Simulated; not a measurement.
The reference is CrAs in the NiAs type structure (space group P6_3/mmc, No. 194; ferromagnetic; relaxed with 0.1 eV smearing).

```
CELL_PARAMETERS angstrom
      3.57507     0.00000     0.00000
     -1.78754     3.09610     0.00000
      0.00000     0.00000     5.52018
ATOMIC_POSITIONS crystal
  Cr 0.00000 0.00000 0.00000
  Cr 0.00000 0.00000 0.50000
  As 0.33333 0.66667 0.25000
  As 0.66667 0.33333 0.75000
```

Cartesian axes are those of the cell as printed.

Level of theory: plane-wave PAW DFT at the PBEsol level (unnamed code 420 eV), no spin-orbit coupling.

One thing is altered: a pure shear with ε_xy = ε_yx = -0.0388; the atoms relax in the strained cell.

Stress of the strained cell less that of the base (GPa, compression positive):
```
    0.3     3.5     0.0
    3.5    -0.6     0.0
    0.0     0.0    -0.2
```

Question: Which secant stiffness values (nonlinear terms included at this strain) does this give?

Answer: With tension counted positive, σ/γ with γ = 2ε = -0.0776: C66 ≈ 45 GPa.

As a check, the harmonic strain energy ½ V₀ σ:ε is 13 meV/atom; the computed energy rise is 13 meV/atom.

Other magnetic orders were not ruled out. Relaxations keep the symmetry of their start, so a distortion to a lower symmetry or another phase is not found.
